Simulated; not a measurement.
```
CELL_PARAMETERS angstrom
      4.68105     0.00000     0.00000
     -2.34052     4.05391     0.00000
      0.00000     0.00000    34.54702
ATOMIC_POSITIONS crystal
  Cd 0.00000 0.00000 0.99967
  Te 0.00000 0.00000 0.08277
  Cd 0.33333 0.66667 0.11041
  Te 0.33333 0.66667 0.19342
  Cd 0.66667 0.33333 0.22100
  Te 0.66667 0.33333 0.30404
  Cd 0.00000 0.00000 0.33153
  Te 0.00000 0.00000 0.41456
  Hg 0.33333 0.66667 0.44265
  Te 0.33333 0.66667 0.52590
  Hg 0.66667 0.33333 0.55403
  Te 0.66667 0.33333 0.63734
  Hg 0.00000 0.00000 0.66558
  Te 0.00000 0.00000 0.74885
  Hg 0.33333 0.66667 0.77716
  Te 0.33333 0.66667 0.86039
  Hg 0.66667 0.33333 0.88869
  Te 0.66667 0.33333 0.97211
```

Levels used, each named beside its values: PBE (plane waves to 420 eV, PAW); HSE06 (plane waves to 420 eV, PAW); HSE06 with spin-orbit coupling (plane waves to 420 eV, PAW). Geometries and values that name no level are of the first. Values not marked SOC have no spin–orbit coupling. Its k-point mesh 9×9×1, Fermi–Dirac width 0.01 eV. HSE06 ran on meshes of its own (6×6×1, 6×6×2); its edges and gaps are taken over the mesh and over extra points off it, mostly where PBE has its edges.

Task: This cell holds two materials in layers. Name them, and give its gap and band alignment.

Result: A (111) superlattice of 4 double layers of CdTe and 5 of HgTe (both in the zinc blende type), in-plane lattice that of CdTe; the cell holds Cd4Te9Hg5. Offsets are the edge of HgTe less that of CdTe.
strain of bulk HgTe held on this lattice, in plane and along the normal: -0.46 %, then +0.35 %
PBE gap of the superlattice over the mesh and listed points off it: under 0.05 eV
HSE06 gap of the superlattice over the mesh and listed points off it: 0.23 eV
HSE06+SOC gap of the superlattice over the mesh and listed points off it: 0.05 eV
valence offset with the HSE06 line-up: +0.49 eV
valence offset (HSE06+SOC): +0.44 eV
